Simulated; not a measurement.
A set of cells, compared by their work function (top / bottom face where they differ).

Cell A: a slab of Au (fcc, Fm-3m) cut along (111), 9 atoms, hexagonal cell of 2.94 Å (7.5 Å²), symmetry P-3m1, 19.2 Å thick under 16 Å of vacuum, in-plane vectors held at the crystal's; planes from bottom to top: Au × 9; all atoms within 0.5 Å of the crystal's sites, so no reconstruction; spin state with PBE: run without spin, k-point mesh 18×18×1.
```xyz
9
Lattice="2.9402 0.0000 0.0000 1.4701 2.5463 0.0000 0.0000 0.0000 35.2054" Properties=species:S:1:pos:R:3 pbc="T T T"
Au     1.4701     0.8488     8.0011
Au     2.9402     1.6975    10.4271
Au     0.0000     0.0000    12.8128
Au     1.4701     0.8488    15.2065
Au     2.9402     1.6975    17.6027
Au     0.0000     0.0000    19.9990
Au     1.4701     0.8488    22.3926
Au     2.9402     1.6975    24.7784
Au     0.0000     0.0000    27.2043
```

Cell B: a slab of Au (fcc, Fm-3m) cut along (100), 9 atoms, square cell of 2.94 Å (8.6 Å²), symmetry P4/mmm, 16.6 Å thick under 16 Å of vacuum, in-plane vectors held at the crystal's; planes from bottom to top: Au × 9; all atoms within 0.5 Å of the crystal's sites, so no reconstruction; spin state with PBE: run without spin, k-point mesh 16×16×1.
```xyz
9
Lattice="2.9402 0.0000 0.0000 0.0000 2.9402 0.0000 0.0000 0.0000 32.6324" Properties=species:S:1:pos:R:3 pbc="T T T"
Au     0.0000     0.0000     8.0387
Au     1.4701     1.4701    10.0858
Au     0.0000     0.0000    12.1633
Au     1.4701     1.4701    14.2397
Au     0.0000     0.0000    16.3162
Au     1.4701     1.4701    18.3927
Au     0.0000     0.0000    20.4691
Au     1.4701     1.4701    22.5466
Au     0.0000     0.0000    24.5937
```

Plane-wave PAW calculations with the program, its default PAW set, cutoff 420 eV. The structures are at rest with PBE, within the held lattices. Neutral cells; Fermi-Dirac smearing of at most 0.10 eV in the solids, energies taken to zero width. No structure search was made; lower ones may exist. The runs are scalar-relativistic, without spin-orbit coupling. No correction for cell size. A dispersion term ran beside these levels; it doesn't touch the electrons. Vacuum level less Fermi level; the slabs are metallic.

### Question
What does PBE give for the work function (top / bottom face where they differ) of each cell (eV)?

### Answer
```tsv
system	PBE
A	5.18
B	5.09
```

With PBE the top face's value of A exceeds that of B by 0.09 eV.
